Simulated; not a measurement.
Levels about the gap of amorphous Hf₁₈O₃₅H (54 atoms in a cell of 691 Å³, 9.07 g/cm³; zone centre alone, so wide bands show as single levels with stretches between that a denser mesh fills), at the geometry that PBE relaxed, where it gives 0.1 GPa on a denser mesh. The participation number counts the atoms over which a state spreads; weights are charges in smoothed Voronoi cells. The levels come from a single point, so bond lengths are those of that geometry. Method of the levels: PBE, scalar-relativistic without spin-orbit coupling. Sampling: the zone centre alone; Fermi-Dirac width 0.02 eV; collinear spin, started from a total moment of 1 μB (at the end a net moment of 1.0 μB). The usual formal charges leave 3 electrons over, so the level spacing at the Fermi energy parts defect or band states and needn't be the band gap. In the spin-polarised cell the level spacing at the Fermi energy can part levels of unlike spin. The spacing of 0.36 eV is far above the smearing width, but bands can disperse by as much between k-points, so it is a value of this cell and of the zone centre alone.

Preparation: random packing, a CHGNet melt and quench, and a DFT relaxation. O atoms were pushed apart under 1.9 Å during the dynamics, to hinder bonds among them. The hot cell started wider than the set density and was brought back towards it in steps. It is the lowest in DFT energy of 2 quenches. It is a model cell: composition and starting density were chosen by hand, and all elements were melted together. No dispersion term was used. Its density started from a set value of 9.07 and ended at 9.07 g/cm³. The simulated quench (nominally 500 K/ps over its main leg) is rapid and tends to freeze in more defects than a deposited or slowly cooled glass has. Values belong to this one cell and scatter from quench to quench. The volume was held where the preparation left it, at a PBE pressure of 0.1 GPa. Stress components on the final sampling reach 4.0 GPa. On a 2×2×2 Γ-centred mesh force components of up to 0.23 eV/Å stay, since the relaxation ran on the zone centre alone. Cycles of charging lowered its energy after that relaxation.

```tsv
E - E(highest filled), eV	filling	spin	participation number	largest on	weight O	weight Hf	weight H
-3.60	filled	up	11.5	O, 3 neighbours	0.95	0.05	0.00
-3.58	filled	dn	10.6	O, 3 neighbours	0.95	0.05	0.00
-3.39	filled	up	4.1	O, 2 neighbours	0.95	0.05	0.00
-3.39	filled	dn	4.2	O, 2 neighbours	0.95	0.05	0.00
-0.91	filled	up	7.8	Hf, 6 neighbours	0.38	0.61	0.01
-0.69	filled	dn	7.9	Hf, 6 neighbours	0.37	0.62	0.01
0.00	filled	up	12.8	Hf, 6 neighbours	0.38	0.61	0.01
0.36	empty	dn	15.8	Hf, 6 neighbours	0.36	0.63	0.01
0.54	empty	up	18.8	Hf, 5 neighbours	0.41	0.59	0.00
0.56	empty	dn	19.3	Hf, 5 neighbours	0.41	0.59	0.00
0.60	empty	up	23.7	Hf, 7 neighbours	0.39	0.60	0.01
0.69	empty	dn	21.6	Hf, 6 neighbours	0.39	0.61	0.01
0.71	empty	up	29.2	Hf, 6 neighbours	0.39	0.61	0.00
0.76	empty	dn	22.3	Hf, 6 neighbours	0.40	0.60	0.00
```

Most localised among these is the filled level at -3.39 eV, on a O atom, which has 2 neighbours (Hf 1.97 Å, Hf 1.98 Å).
